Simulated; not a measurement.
BeSe under load (space group Imm2), the program with r2SCAN with spin-orbit coupling, rigid bands. Condition of this run: uniaxial stress along [110] of 1 GPa (compression positive) (the target of the relaxation). Band gap 2.94 eV, N_c = 1.40e19 cm⁻³ and N_v = 1.35e19 cm⁻³ at 300 K, conductivity masses along z (a = (-0.01, 2.57, 2.59) Å; b = (2.57, -0.01, 2.59) Å; c = (2.56, 2.56, 0.00) Å) of 0.294 mₑ (electrons) and 0.616 mₑ (holes). Take k_BT = 0.02585 eV.

Problem. Find the intrinsic carrier density and the intrinsic Fermi level.

Solution. n_i = √(N_c N_v) exp(−E_g/2k_BT) = 1.37e19 × exp(−56.86) = 2.8e-6 cm⁻³. The level lies (k_BT/2) ln(N_v/N_c) = 0 meV from mid-gap (positive towards the conduction band). Each 0.1 eV added to the gap lowers n_i by a factor of 6.9.

Problem. What thermal injection velocity √(2k_BT/πm) limits a ballistic channel along the direction named?

Solution. 9.92e6 cm/s for electrons and 6.86e6 cm/s for holes, a ratio of √(m_h/m_e) = 1.45, for dilute carriers.

Problem. A film of it is 5 nm thick, with its normal along the direction named. Estimate the confinement energies in an infinite well.

Solution. ħ²π²/(2m t²) = 0.376 eV·nm²/(m/mₑ × t²) gives 51.2 meV for electrons and 24.4 meV for holes, so the gap would widen to about 3.02 eV. Finite barriers and nonparabolic bands lower this, and with several valleys or bands the heaviest mass along the normal sets the lowest level, not this average.

Rigid bands with the computed gap; masses take one relaxation time for all states.
